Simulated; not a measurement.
**O interstitial in alpha quartz**

Level of theory: PBE, PAW (plane waves to 420 eV). Cell: 243 sites, 3×3×3 repeats of a cell of 9 atoms; final energies on a Γ-point mesh. Site at the start: void with 4O nearest, no. 2. Finite-size correction: monopole term and site-potential alignment. Dielectric constants: PBE linear response of the host. Host gap at this level: 5.68 eV. Finite-size and sampling errors can reach tenths of an eV here. Levels are measured in PBE's own, too narrow, gap. Spin–orbit coupling is left out. Each state is the lowest found from its start.

Formation energies E_f are given with the Fermi level at the valence-band maximum. Chemical conditions: O-rich (Δμ(O) = 0.00 eV; only phases computed here count, gases as isolated molecules at 0 K); Si-rich (Δμ(O) = -4.16 eV; only phases computed here count, gases as isolated molecules at 0 K). Reference phases: O: O2 molecule in a box.

The name describes the start; the neighbours show where the atoms ended.

Charges with a result: 0, −1, −2. Others weren't obtained, and one of them could lie lower, also by skipping a charge.

```
charge         moment (μB)  point group  largest move off a lattice site (Å)  neighbours of the last O atom of the defect at the end (Å)  image correction with alignment (eV)  E_f, O-rich (eV)  E_f, Si-rich (eV)  above the lowest spin state (eV)
------  ------------------  -----------  -----------------------------------  ----------------------------------------------------------  ------------------------------------  ----------------  -----------------  --------------------------------
0       not spin-polarised           C1                                 0.80            O 1.48, Si 1.66, Si 2.38, O 2.47, O 2.67, O 2.75                                  0.00              1.99               6.16                              0.00
0                      0.0           C1                                 0.80            O 1.48, Si 1.66, Si 2.38, O 2.47, O 2.67, O 2.74                                  0.00              1.99               6.16                              0.00
−1                     1.0           C2                                 0.51                            Si 1.91, Si 1.92, O 2.24, O 2.24                                  0.24              5.30               9.46                              0.00
−2      not spin-polarised           C1                                 0.70                                            Si 1.71, Si 1.71                                  1.03              8.45              12.61                              0.00
```

Point groups are those of the whole cell at tolerances of 0.03 and 0.1 Å ("near" where only the looser one holds); none is given for unsettled states.

Starting moments that weren't kept: charge 0 began with 2 μB and ended with 0.0.

Not the lowest form: the same atoms on another site or from another start ended lower, by 0.41 eV at charge −1; by 0.39 eV at charge −2. The levels below are those of this configuration alone.

Transition levels above the valence-band maximum: ε(0/−1) = 3.31 eV; ε(−1/−2) = 3.15 eV.

Flagged in the runs: a host whose relaxation on this sampling wasn't shown to rest, a strain field that reaches the edge of the cell, zone-centre sampling.
